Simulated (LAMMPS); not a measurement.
Symmetric tilt boundaries about [111] in Pt (fcc) at 0 K, each the lowest of many starting structures.

Method: classical force field (static), pair style eam, the elements' _u3.eam files (universal-3 set of Foiles, Baskes and Daw), run in LAMMPS.

| rotation (°) | energy | Σ | excess volume | plane |
|---|---|---|---|---|
| 21.8 | 0.848 J/m² | 21 | 0.14 Å | (21-3) |
| 27.8 | 0.851 J/m² | 13 | 0.09 Å | (52-7) |
| 32.2 | 0.892 J/m² | 39 | 0.12 Å | (5-72) |
| 38.2 | 0.818 J/m² | 7 | 0.09 Å | (41-5) |
| 42.1 | 0.906 J/m² | 93 | 0.13 Å | (7 -11 4) |
